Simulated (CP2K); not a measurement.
Input and output of a self-consistent single point for RbCl (Fm-3m, 2 atoms in the cell) (CP2K).

Method: PBE, GPW, DZVP-MOLOPT-SR-GTH basis, GTH-PBE potentials (GTH_POTENTIALS) in CP2K.

The change in words: lattice scaled by 0.98. Reference geometry:
```
CELL_PARAMETERS angstrom
      4.56457     0.00000     0.00000
      2.28229     3.95304     0.00000
      2.28229     1.31768     3.72696
ATOMIC_POSITIONS crystal
  Rb 0.00000 0.00000 0.00000
  Cl 0.50000 0.50000 0.50000
```

Reference input (self-consistent single point, DFT PBE, GPW, DZVP-MOLOPT-SR-GTH basis, GTH-PBE potentials (GTH_POTENTIALS)): CUTOFF = 500 Ry; REL_CUTOFF = 50 Ry; SMEAR/METHOD = FERMI_DIRAC; ELECTRONIC_TEMPERATURE = 116.05 K; KPOINTS/SCHEME = MONKHORST-PACK 9 9 9; XC_FUNCTIONAL = PBE; Rb/BASIS_SET = DZVP-MOLOPT-SR-GTH; Rb/POTENTIAL = GTH-PBE-q9; Cl/BASIS_SET = DZVP-MOLOPT-SR-GTH; Cl/POTENTIAL = GTH-PBE-q7; METHOD = GPW; EPS_DEFAULT = 1e-11. This run's input differs from it in these lines:

```diff
@@ -63,5 +63,5 @@
     &CELL
-      A 4.56457500 0.00000000 0.00000000
-      B 2.28228800 3.95303800 0.00000000
-      C 2.28228800 1.31767900 3.72696000
+      A 4.47328300 0.00000000 0.00000000
+      B 2.23664200 3.87397700 0.00000000
+      C 2.23664200 1.29132600 3.65242100
       PERIODIC XYZ
@@ -70,3 +70,3 @@
       Rb       0.00000000     0.00000000     0.00000000
-      Cl       4.56457550     2.63535850     1.86348000
+      Cl       4.47328350     2.58265150     1.82621050
     &END COORD
```

The program printed (abridged):

```
 SCF WAVEFUNCTION OPTIMIZATION

  Step     Update method      Time    Convergence         Total energy    Change
     1 NoMix/Diag. 0.20E+00      -     0.92051312       -39.2340630716 -3.92E+01
     2 Broy./Diag. 0.20E+00      -     0.02419744       -38.6501201543  5.84E-01
     3 Broy./Diag. 0.20E+00      -     0.09644624       -38.9817584161 -3.32E-01
     4 Broy./Diag. 0.20E+00      -     0.01236122       -39.2186835203 -2.37E-01
     5 Broy./Diag. 0.20E+00      -     0.01006193       -39.1839909121  3.47E-02
     6 Broy./Diag. 0.20E+00      -     0.00080434       -39.2101053979 -2.61E-02
   [... 4 lines left out ...]
    11 Broy./Diag. 0.20E+00      -     0.00002022       -39.2105516854  5.06E-05
    12 Broy./Diag. 0.20E+00      -     0.00000062       -39.2105574210 -5.74E-06
    13 Broy./Diag. 0.20E+00      -     0.00000161       -39.2105674859 -1.01E-05
    14 Broy./Diag. 0.20E+00      -     0.00000002       -39.2105698388 -2.35E-06
  *** SCF run converged in    14 steps ***

  Overlap energy of the core charge distribution:               0.00000000000000
  Self energy of the core charge distribution:                -80.34576398855803
  Core Hamiltonian energy:                                     18.28347149789828
  Hartree energy:                                              29.60742915471362
  Exchange-correlation energy:                                 -6.75570650284908
  Electronic entropic energy:                                  -0.00000000000000
  Fermi energy:                                                 0.07495871553983

  Total energy:                                               -39.21056983879520
  Total energy (extrapolated to T->0):                        -39.21056983879520

                     Mulliken Population Analysis

   [... lines left out ...]

 STRESS| Analytical stress tensor [bar]
 STRESS|                        x                   y                   z
 STRESS|      x        4.07165948272E+04   1.57711319722E-01   1.11518877017E-01
 STRESS|      y        1.57711319722E-01   4.07167782762E+04   1.91182235363E-01
 STRESS|      z        1.11518877017E-01   1.91182235363E-01   4.07165521244E+04
 STRESS| 1/3 Trace                                             4.07166417426E+04
```

The run converged in 14 iterations. Against the reference run the free energy goes up by 39.0 meV/atom, the pressure goes from 2.34 to 4.07 GPa and the gap on the mesh goes from 5.122 to 5.323 eV.

The starting cell comes from a database of computed structures (which also holds hypothetical and non-ambient phases and stackings), without a prior relaxation at this level. Its lattice was rescaled by a random factor within 2.5 % of one. For this run, on top of that: lattice scaled by 0.98. Values carry the incompleteness of an atom-centred basis. With a pressure of about 4 GPa the cell is away from its equilibrium volume at this level.

Cost on one core of a shared machine: roughly 40 s.
